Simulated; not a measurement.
ZnTe (Imm2), PBE with spin-orbit coupling, rigid bands: Condition of this run: uniaxial stress along [110] of -2.1 GPa (compression positive) (the target of the relaxation). band gap 0.91 eV, N_c = 6.34e17 cm⁻³ and N_v = 4.50e18 cm⁻³ at 300 K, conductivity masses along y (a = (0.05, 3.09, 2.97) Å; b = (3.09, 0.05, 2.97) Å; c = (3.14, 3.14, 0.00) Å) of 0.0916 mₑ (electrons) and 0.346 mₑ (holes). Take k_BT = 0.02585 eV.

Find the intrinsic carrier density and the intrinsic Fermi level.

n_i = √(N_c N_v) exp(−E_g/2k_BT) = 1.69e18 × exp(−17.60) = 3.8e10 cm⁻³. The level lies (k_BT/2) ln(N_v/N_c) = 25 meV from mid-gap (positive towards the conduction band). Each 0.1 eV added to the gap lowers n_i by a factor of 6.9.

What thermal injection velocity √(2k_BT/πm) limits a ballistic channel along the direction named?

1.78e7 cm/s for electrons and 9.15e6 cm/s for holes, a ratio of √(m_h/m_e) = 1.94, for dilute carriers.

Rigid, parabolic bands with the computed gap; masses take one relaxation time for all states. Geometry: cell and atoms relaxed with PBEsol.
